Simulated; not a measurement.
Start of a relaxation of a free zigzag chain of Ru atoms:

```yaml
crystal:
  lattice:
    - [12.50000, 0.00000, 0.00000]
    - [0.00000, 11.00000, 0.00000]
    - [0.00000, 0.00000, 3.91000]
  atoms:
    - { symbol: Ru, position: [0.44940, 0.50000, 0.00000], spin: 1.0 }
    - { symbol: Ru, position: [0.55060, 0.50000, 0.50000], spin: 1.0 }
```

These are PBE (plane waves to 420 eV, PAW) values and carry that method's errors. Mesh 1×1×78. Collinear spin, started with parallel moments. Isolated but for its images some 11 Å away. A hypothetical model. No Hubbard term is applied. Fermi–Dirac width 0.02 eV. Atoms and the period are free.

What does it relax into, and how much energy is released?

The free energy falls by 0.322 eV a period.

```yaml
crystal:
  lattice:
    - [12.50000, 0.00000, 0.00000]
    - [0.00000, 11.00000, 0.00000]
    - [0.00000, 0.00000, 3.62684]
  atoms:
    - { symbol: Ru, position: [0.44974, 0.50000, 0.00000] }
    - { symbol: Ru, position: [0.55026, 0.50000, 0.50000] }
```
